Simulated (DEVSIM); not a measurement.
Structure: W/ZrO2/SiO2/p-Si capacitor, at 300 K.

```
layer (left to right)  material  thickness (nm)  Na (cm⁻³)
---------------------  --------  --------------  ---------
1                          ZrO2            24.0          -
2                          SiO2            1.10          -
3                            Si            9200     3.9e15
```

Metal gate on the left, work function 4.6 eV. Fixed charge at the semiconductor interface 0 cm⁻² (in units of +e); no interface traps.

Constants are typed, rounded textbook-type inputs, not results; the design itself was drawn at random and stands for no fabricated device. Values at 300 K.

| parameter | ZrO2 | SiO2 | Si |
|---|---|---|---|
| gap (eV) | 5.7 | 9 | 1.124 |
| affinity (eV) | 2.6 | 0.9 | 4.05 |
| permittivity | 25 | 3.9 | 11.7 |
| Nc (cm⁻³) | - | - | 2.86e19 |
| Nv (cm⁻³) | - | - | 3.1e19 |

Model (solved in DEVSIM): 1D Poisson equation in equilibrium, Boltzmann statistics, complete ionisation; no quantum confinement or tunnelling. Metal contacts follow the ideal Schottky-Mott rule: no Fermi-level pinning, no interface dipoles.

The ZrO2 thickness was swept, all else fixed.

| ZrO2 thickness (μm) | capacitance of the dielectric stack (μF/cm²) | threshold voltage (band bending 2φF) (V) |
|---|---|---|
| 0.0096 | 1.33 | 0.34 |
| 0.013 | 1.10 | 0.35 |
| 0.017 | 0.920 | 0.35 |
| 0.02 | 0.818 | 0.36 |
| 0.024 | 0.713 | 0.36 |
| 0.029 | 0.614 | 0.37 |

From the first row to the last the capacitance of the dielectric stack goes from 1.33 to 0.614. From the first row to the last the threshold voltage (band bending 2φF) goes from 0.34 to 0.37.
